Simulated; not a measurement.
BaFI (P4/nmm, No. 129) was calculated with HSE06 (plane waves, PAW).

The input as run:

Input:
```yaml
crystal:
  lattice:
    - [4.654, 0.0, 0.0]
    - [0.0, 4.654, 0.0]
    - [0.0, 0.0, 7.962]
  atoms:
    - { symbol: Ba, position: [0.5, 0.0, 0.1704] }
    - { symbol: Ba, position: [0.0, 0.5, 0.8296] }
    - { symbol: I, position: [0.5, 0.0, 0.6522] }
    - { symbol: I, position: [0.0, 0.5, 0.3478] }
    - { symbol: F, position: [0.0, 0.0, 0.0] }
    - { symbol: F, position: [0.5, 0.5, 0.0] }
basis:
  ecutwfc: 460
  ecutrho_ratio: 4
  xc_grid: 2
kpoints:
  mp_grid: { grid: [6, 6, 4] }
hamiltonian:
  xc: hse06
  dispersion: none
  pseudopotentials: { kind: paw }
scf:
  occupations: { method: fermi_dirac, width: 0.01 }
  convergence: { dr2_threshold: 0.0000000006 }
output:
  forces: true
  stress: true
  eigenvalues: true
```

How many irreducible k-points, plane waves at Γ does the program set up, and what pressure does the run end with?

30 irreducible k-points, 3815 plane waves at Γ; P = 0.63 GPa, so the cell is compressed on average and its volume would grow at this level.

From the output:

```
WARN output.stress: scf.exx.energy_threshold = 1e-6 eV is looser than the 6e-8 eV advised for a stress under a hybrid functional (1e-8 eV for each atom of the …
Crystal: 6 atoms, lattice volume = 172.455 Å³
Basis set: ecut = 460 eV, 3815 PW (Γ), exchange–correlation on 72×72×120 points (8 copies of the dense FFT grid, shifted against one another)
Bands: 41, of which v1, the nominal top of the filled ones, is band 34 counted from 1 (33 counted from 0)
Symmetry: 16 space group operations
Space group: P4/nmm (ITA 129), of the structure as read, at distance tolerance 5.6e-5 Å
k-points: 30 of 144
SCF iter   1: F=—  HF=-28553.444659 eV  |F-HF|=—  |Δ(HF+E_count)|=         —  Δρ=9.49e-4  dr2=9.22e-4
SCF iter   2: F=—  HF=-28553.448219 eV  |F-HF|=—  |Δ(HF+E_count)|=   3.56e-3  Δρ=4.69e-4  dr2=1.51e-4
  ...
Crystal: 6 atoms, lattice volume = 172.455 Å³
Initial density: handed on by an earlier stage of this run
Crystal: 6 atoms, lattice volume = 172.455 Å³
SCF iter   6: F=—  HF=-28572.621752 eV  |F-HF|=—  |Δ(HF+E_count)|=   1.68e-8  Δρ=2.84e-6  dr2=8.99e-9
SCF iter   7: F=-28572.621752 eV  HF=-28572.621752 eV  |F-HF|=3.49e-10  |Δ(HF+E_count)|=   2.80e-9  Δρ=5.44e-7  dr2=3.77e-10
SCF 3 converged in 7 iterations: F = -28572.621752 eV  dr2 = 3.77e-10
Free energy (F): -28572.621753 eV
Internal energy: -28572.621753 eV  (E = F + TS)
E sigma→0 (E₀):  -28572.621753 eV
Fermi energy:    8.105248 eV
--- Forces (eV/Å), atoms counted from 1 ---
  atom   1  Ba    -0.00000000     0.00000000    -0.04250424
  atom   2  Ba     0.00000000     0.00000000     0.04250424
  atom   3  I      0.00000000     0.00000000    -0.03578967
  atom   4  I     -0.00000000     0.00000000     0.03578967
  atom   5  F     -0.00000000     0.00000000    -0.00000000
  atom   6  F      0.00000000     0.00000000     0.00000000
--- Stress (GPa, compression-positive) ---
        0.557916       0.000000      -0.000000
        0.000000       0.557916       0.000000
       -0.000000       0.000000       0.778808
  P = ⅓ Tr σ = 0.6315 GPa (6.315 kbar)
```

The PAW data were made under PBE.

Note: cell and atoms aren't relaxed at this level (largest force component 0.04 eV/Å, pressure 0.6 GPa).
